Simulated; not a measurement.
The reference is HgI$_{2}$ in the 2H-MoS2 type structure (space group P6_3/mmc, No. 194; a = 4.071 Å, c = 13.559 Å; a hypothetical phase, not in the database extracts checked; layered, stacked along the Cartesian z axis).

It is then changed as follows: the layers are restacked (two layers a cell, second shifted by a/√3 one way, start P-6m2; a/√3 is a third of the long diagonal of a hexagonal layer's cell, and shifts in brackets are in units of the in-plane vectors) and relaxed.

Levels (PAW, earlier PAW set): PBEsol-D3(BJ) (420 eV, without spin-orbit coupling); r2SCAN (500 eV, scalar-relativistic without spin-orbit coupling); HSE06 (420 eV, without spin-orbit coupling); PBEsol+SOC (420 eV, with spin-orbit coupling).

One geometry, relaxed with PBEsol-D3(BJ), under each level:

The valence-band top lists the three highest levels at Γ (Kramers pairs under SOC), from the VBM.

```tsv
level	band gap	valence-band top at Γ
PBEsol-D3(BJ)	0.27 eV	–
r2SCAN	0.57 eV	–
HSE06	1.03 eV	–
PBEsol+SOC	0.17 eV	0.00, -0.31, -0.36 eV
```

Single points use the geometry relaxed with PBEsol-D3(BJ). The hybrid gap comes from the SCF mesh plus the semilocal run's edge points and a few special points and is an upper bound. Differences between runs with and without spin-orbit coupling are approximate. Spin-orbit coupling, missing from the scalar runs, can matter with Hg and I. Whether these cells are dynamically stable was not tested. The runs without spin-orbit coupling are not spin-polarised. The zero or small gap of HgI2 can change with the level of theory.
